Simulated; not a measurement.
The parent structure is CdF2 in the fluorite structure (space group Fm-3m, No. 225).

```
CELL_PARAMETERS angstrom
      0.00000     2.69198     2.69198
      2.69198     0.00000     2.69198
      2.69198     2.69198     0.00000
ATOMIC_POSITIONS crystal
  Cd 0.00000 0.00000 0.00000
  F  0.25000 0.25000 0.25000
  F  0.75000 0.75000 0.75000
```

Cartesian axes are those of the cell as printed.

Computed with PBEsol, PAW, 420 eV (without spin-orbit coupling).

The change: uniaxial strain ε_zz = −3.00 %, all other strain components held at zero, atoms relaxed at fixed cell.

Problem. Predict the stress tensor and what it implies for the stiffness.

Solution. Stress of the strained cell less that of the base (GPa, compression positive):
```
   2.37    0.00    0.00
   0.00    2.37    0.00
   0.00    0.00    5.87
```

Then −Δσ_ii/ε with ε = -0.0300 gives secant stiffness values (nonlinear terms included at this strain): C33 ≈ 196 GPa, C13 ≈ 79 GPa and C23 ≈ 79 GPa.

As a check, the harmonic strain energy −½ V₀ Δσ:ε is 7.1 meV/atom; the computed energy rise is 6.9 meV/atom.

No phonon test of stability was made.
